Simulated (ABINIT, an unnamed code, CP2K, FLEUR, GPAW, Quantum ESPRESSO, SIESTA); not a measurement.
# One structure in several programs: PtTe₂ (P-3m1, 3 atoms in the cell)

Self-consistent single point.

```
CELL_PARAMETERS angstrom
      2.01500    -3.49008     0.00000
      2.01500     3.49008     0.00000
      0.00000     0.00000     5.22000
ATOMIC_POSITIONS crystal
  Te 0.33333 0.66667 0.25400
  Te 0.66667 0.33333 0.74600
  Pt 0.00000 0.00000 0.00000
```

All programs got the same cell, k-point mesh and kind of occupations (in the unnamed code's words: kpoints.mp_grid.grid = 10 10 7; scf.occupations.method = gaussian; scf.occupations.width = 0.2 eV); potentials, basis and cutoffs are each program's usual ones.

```tsv
code	model	pressure (GPa)	largest force (eV/Å)	k-points	cutoff
ABINIT	PBE, PAW (JTH v2.0 PBE PAW)	6.90	0.772	80	21 Ha
Quantum ESPRESSO	PBE, PSlibrary PAW (PBE) pseudopotentials	6.20	0.669	80	45 Ry
SIESTA	GGA PBE, numerical atomic orbitals DZP, PseudoDojo PBE standard norm-conserving potentials (rewritten from UPF to PSML)	8.80	1.064	360	grid 300 Ry
FLEUR	PBE, all-electron FLAPW (FLEUR), scalar-relativistic valence	–	0.611	80	Kmax 4.3 1/bohr
CP2K	PBE, GPW, DZVP-MOLOPT-SR-GTH basis, GTH-PBE potentials (GTH_POTENTIALS)	8.14	0.873	352	grid 500 Ry
unnamed code	PBE, default PAW files	5.79	0.595	80	default
GPAW	PBE, GPAW PAW datasets PBE (gpaw-data 1.0.1)	5.11	0.547	80	600 eV
```

A dash marks a value that a program does not give, or that is left out as unsure.

The spread over the programs that give each value: pressure within 3.69 GPa; largest force within 0.517 eV/Å.

The starting cell has typed, rounded lattice constants, without a prior relaxation at this level. On the unnamed code's run: Spin-orbit coupling is off. Spin polarisation is off. In the base run, with a pressure of about 6 GPa the cell is away from its equilibrium volume at this level.

Problem. Why do the programs differ, and what cannot be compared?

Solution. Differences of this kind can come from the potentials, where these differ, and from what each basis and cutoff leave unconverged. The valence holds different numbers of electrons (ABINIT 22, Quantum ESPRESSO 22, SIESTA 50, FLEUR 48, CP2K 30, the unnamed code 50, GPAW 28). The zero of total energies and Fermi levels follows the potentials and each program's conventions, so they are not compared here. SIESTA and CP2K use small atom-centred bases, whose incompleteness enters pressures, forces and empty levels differently from a plane-wave cutoff. FLEUR treats all electrons, but the usual bases taken here (sphere radii, linearisation, local orbitals, empty states) were not tested for convergence, so the values are no reference for the others. The unnamed code's pressure is given at a fixed set of plane waves, as the other plane-wave codes print theirs; with its correction for the finite basis it is 5.83 GPa. The pressures of SIESTA and CP2K both lie above those of the plane-wave programs; their bases, cutoffs or potentials may be behind it, which these runs do not show. The programs reduce the same mesh by symmetry to different extents, which changes the work and not the result.

Left out of this page: Elk (not drawn, or without a comparable value).

Keys are those of the unnamed code.
